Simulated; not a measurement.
Pair distribution function (Be-Be) of Be2C (antifluorite type), cell Be64C32, with the crystal as the starting point [in the run: it stayed crystalline; mean temperature 1758 K (target 1720 K); density 2.27 g/cm³, volume +8 % from the start crystal's; mean pressure 1.2 GPa against a target of 0; Γ point only, which a denser mesh shifts by -0.5 GPa in pressure and 0.07 eV/Å in forces], from MD at 1758 K. These are PBE (plane waves, PAW) values and carry that method's errors. Volume per atom 7.33 Å³, mean pressure 1.2 GPa.

```
r (Å) | g(r)
     1.10 |  0.00
     1.14 |  0.00
     1.18 |  0.00
     1.22 |  0.00
     1.26 |  0.00
     1.30 |  0.00
     1.34 |  0.00
     1.38 |  0.00
     1.42 |  0.00
     1.46 |  0.00
     1.50 |  0.00
     1.54 |  0.00
     1.58 |  0.00
     1.62 |  0.00
     1.66 |  0.00
     1.70 |  0.01
     1.74 |  0.01
     1.78 | # 0.05
     1.82 | # 0.09
     1.86 | ### 0.23
     1.90 | ##### 0.39
     1.94 | ######## 0.64
     1.98 | ############ 0.96
     2.02 | ################ 1.35
     2.06 | ##################### 1.76
     2.10 | ######################### 2.10
     2.14 | ############################ 2.34
     2.18 | ############################## 2.47
     2.22 | ############################## 2.45
     2.26 | ############################ 2.29
     2.30 | ######################### 2.10
     2.34 | ###################### 1.79
     2.38 | ################## 1.51
     2.42 | ############## 1.17
     2.46 | ########### 0.90
     2.50 | ######## 0.69
     2.54 | ###### 0.50
     2.58 | ##### 0.40
     2.62 | ##### 0.38
     2.66 | #### 0.34
     2.70 | ##### 0.41
     2.74 | ###### 0.48
     2.78 | ####### 0.59
     2.82 | ######### 0.78
     2.86 | ########### 0.94
     2.90 | ############## 1.12
     2.94 | ################ 1.33
     2.98 | ################### 1.53
     3.02 | #################### 1.65
     3.06 | ###################### 1.78
     3.10 | ####################### 1.87
     3.14 | ####################### 1.90
     3.18 | ####################### 1.88
     3.22 | ##################### 1.75
     3.26 | ################### 1.58
     3.30 | ################## 1.46
     3.34 | ################ 1.29
     3.38 | ############## 1.12
     3.42 | ########### 0.93
     3.46 | ########### 0.87
     3.50 | ######### 0.78
     3.54 | ######### 0.71
     3.58 | ######### 0.71
     3.62 | ######### 0.73
     3.66 | ######### 0.77
     3.70 | ########## 0.79
     3.74 | ########## 0.80
     3.78 | ########## 0.84
     3.82 | ########## 0.82
     3.86 | ########## 0.81
     3.90 | ########## 0.80
     3.94 | ######### 0.72
     3.98 | ######### 0.70
     4.02 | ######## 0.65
     4.06 | ####### 0.58
     4.10 | ###### 0.53
     4.14 | ###### 0.53
     4.18 | ###### 0.50
     4.22 | ###### 0.49
     4.26 | ####### 0.54
     4.30 | ####### 0.55
     4.34 | ####### 0.59
     4.38 | ######## 0.66
     4.42 | ######## 0.66
```

### Question
From these data, give where the first shell ends and the number of neighbours in it.

### Answer
first minimum near 2.7 Å (g down to about 0.34); 6.1 Be round each Be in the shell, from n = 4πρ∫r²g(r)dr.
